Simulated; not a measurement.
Antifluorite K2O, treated with LC-ωPBE (PAW).

Run with plane-wave cutoff 460 eV, 8×8×8 k mesh, Fermi–Dirac smearing 0.01 eV, scalar-relativistic PAW data made under PBE.

The volume scan:

| V (Å³/atom) | E − E_lowest (meV/atom) | P (GPa) |
|---|---|---|
| 20.632 | 5.80 | 1.821 |
| 21.294 | 0.79 | 0.634 |
| 21.718 | 0.00 | -0.029 |
| 22.261 | 1.40 | -0.782 |
| 22.804 | 5.19 | -1.440 |

**Question.** Estimate the bulk modulus from the pressures at 21.294 and 22.261 Å³/atom, and compare it with a fit to all energies.

**Answer.** B = −V dP/dV. Between V = 21.294 and 22.261 Å³/atom, dP/dV = (-0.782 − (0.634))/(22.261 − 21.294) = -1.46 GPa per Å³/atom; at the midpoint 21.777 Å³/atom this gives B ≈ 31.9 GPa. The third-order Birch–Murnaghan fit gives V0 = 21.699 Å³/atom, B0 = 32.3 GPa, B′ = 4.4, which lies 1 % above that estimate.

Measured, for comparison: equilibrium volume per atom 22.26 Å³/atom (temperature not stated, no zero-point or thermal correction; as tabulated in Syrotyuk et al. (2015), arXiv:1510.06546). Computed (rounded) less measured: equilibrium volume per atom -2.5 %.

Static lattice: no zero-point or thermal effects.

The result took very roughly 23 core-minutes.
